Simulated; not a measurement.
The reference is C in the diamond structure (space group Fd-3m, No. 227; a = 3.572 Å). Axes: x, y, z lie along the cube axes.

Level of theory: PBE (PAW, spin-orbit coupling left out), earlier PAW set.

Strains are applied to the cell and any free atomic positions relax; under biaxial strain the out-of-plane vector relaxes too.

One change was made to it. Results:

| quantity | base | after |
|---|---|---|
| band gap | 4.13 eV | 3.86 eV |
| smallest direct gap | 5.58 eV | 4.97 eV |

Q: Name the change that was made.
(A) biaxial strain +2.33 %, plane normal [110], relaxed out of plane
(B) uniaxial strain ε_xx = −2.24 %
(C) uniaxial strain ε_yy = −5.05 %
(D) biaxial strain +1.00 %, plane normal [001], relaxed out of plane

A: A, biaxial strain +2.33 %, plane normal [110], relaxed out of plane. For comparison, the band gap in the other runs: uniaxial strain ε_xx = −2.24 % gives 3.59 eV; biaxial strain +1.00 %, plane normal [001], relaxed out of plane gives 3.78 eV; uniaxial strain ε_yy = −5.05 % gives 2.89 eV.

A biaxial case was relaxed in a doubled cell and then solved in the primitive one. Whether these cells are dynamically stable was not tested.
